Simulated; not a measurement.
PbSe: response to strain

Consider PbSe in the rock salt structure (space group Fm-3m, No. 225; a = 6.041 Å). Axes: x, y, z lie along the cube axes.

Strains are applied to the cell and any free atomic positions relax; under biaxial strain the out-of-plane vector relaxes too.

The values are results of LDA, spin-orbit coupling left out, not measurements.

Candidates:
(a) biaxial strain +1.67 %, plane normal [111], relaxed out of plane
(b) biaxial strain −0.42 %, plane normal [111], relaxed out of plane
(c) biaxial strain +2.08 %, plane normal [111], relaxed out of plane
(d) biaxial strain −0.83 %, plane normal [111], relaxed out of plane

Notes on the quantities. energy relative to the base: free energy F.

Task: Order them by energy relative to the base, highest first.

Result: (c) biaxial strain +2.08 %, plane normal [111], relaxed out of plane (+5.4 meV/atom), (a) biaxial strain +1.67 %, plane normal [111], relaxed out of plane (+3.5 meV/atom), (d) biaxial strain −0.83 %, plane normal [111], relaxed out of plane (+0.9 meV/atom), (b) biaxial strain −0.42 %, plane normal [111], relaxed out of plane (+0.2 meV/atom)

A case with no gap was solved on a k-mesh chosen for an insulator, which is coarse for it. No phonon test of stability was made. The final runs are not spin-polarised.
